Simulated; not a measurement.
Base system: InAs in the zinc blende structure (space group F-43m, No. 216; a = 6.1866 Å). Axes: x, y, z lie along the cube axes.

All numbers come from plane-wave PAW DFT at the PBE level (unnamed code 420 eV), no SOC, earlier PAW set.

Strains are applied to the cell and any free atomic positions relax.

One change was made to it. Results:

The pressure goes from zero to -4.6 GPa; the energy increases by 68 meV/atom.

Which of these changes matches the shifts?
A) isotropic strain +4.47 %
B) uniaxial strain ε_xx = +4.41 %
C) tensor shear ε_xz = −0.19 %

A, isotropic strain +4.47 %. For comparison, the energy relative to the base in the other runs: tensor shear ε_xz = −0.19 % gives 0.0 meV/atom; uniaxial strain ε_xx = +4.41 % gives +12 meV/atom.

The mesh was chosen for an insulator and is coarse for the gapless case. No phonon test of stability was made. The final runs are not spin-polarised. Gaps under 0.05 eV, about the width of the smearing, are given as zero.
